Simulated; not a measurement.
**NbN: element substitutions**

The parent structure is NbN in the rock salt structure (space group Fm-3m, No. 225; a = 4.411 Å).

Each row replaces one element on all its sites; cell and atoms are relaxed.

All numbers come from DFT with r2SCAN, PAW potentials and a 500 eV plane-wave cutoff, spin-orbit coupling left out.

For the base:

The volume per atom is 10.73 Å³.

Problem. The aim is a volume per atom between 8.24 Å³ and 9.14 Å³. Which of these changes reaches it?
A. N → C
B. Nb → V
C. Nb → Zr

Solution. B, Nb → V. It gives 8.63 Å³; N → C gives 11.25 Å³; Nb → Zr gives 12.06 Å³. Changes not listed may reach it too

The magnetic state is the one reached from the starting moments; the real material's order can differ, and small cells can't hold many antiferromagnetic ones. No phonon test of stability was made. Seeded moments were not kept for Nb → V. Spin-polarised in the final run: VN; the other runs are not. An odd electron count without spin: NbC and ZrN.
